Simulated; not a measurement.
**By hand: formation energy of Si3Ge (P-4m2) from the elements**

We look at the formation energy of Si3Ge (P-4m2) from the elements. Reaction: Ge (diamond) + 3 Si (diamond) → Si3Ge (P-4m2). A negative value means that the right-hand side lies lower. The value is per atom of the solid.

Si3Ge (P-4m2), 4 atoms in the cell; this is a structure built by hand that this text hasn't matched to a measured one. Conventional cell: a = b = 3.9123 Å, c = 5.5321 Å, α = β = γ = 90.00°.

Setting: static, neutral cells (PAW) whose structures rest at the PBE level. The program runs with its default PAW set. Other levels take these structures, unless marked own geometry. The lattices are those relaxed with PBE, so at other levels the solids can be strained, which adds to the spread. A dispersion term (D3(BJ), or D4 for r2SCAN) was computed beside these levels and is taken off wherever the name lacks it.

Total energies of the cells in eV, at zero smearing width. They compare only within one column; the weights balance every element.

| cell | atoms | weight | r2SCAN | r2SCAN (own geometry) |
|---|---|---|---|---|
| Si3Ge (P-4m2) | 4 | +2 | -6220.06416 | -6220.07512 |
| Ge (diamond) | 2 | −1 | -8605.79234 | -8605.81169 |
| Si (diamond) | 2 | −3 | -1278.13039 | -1278.13281 |

r2SCAN: 2 × (-6220.06416) − (-8605.79234) − 3 × (-1278.13039) = 0.055 eV; dividing by 8 atoms gives 0.01 eV/atom.

r2SCAN (own geometry): 2 × (-6220.07512) − (-8605.81169) − 3 × (-1278.13281) = 0.060 eV; dividing by 8 atoms gives 0.01 eV/atom.

What follows from the r2SCAN value: A formula unit of Si3Ge has 4 atoms, so it forms with 0.0069 × 4 = 0.028 eV, or 2.7 kJ/mol at 96.485 kJ/mol per eV.
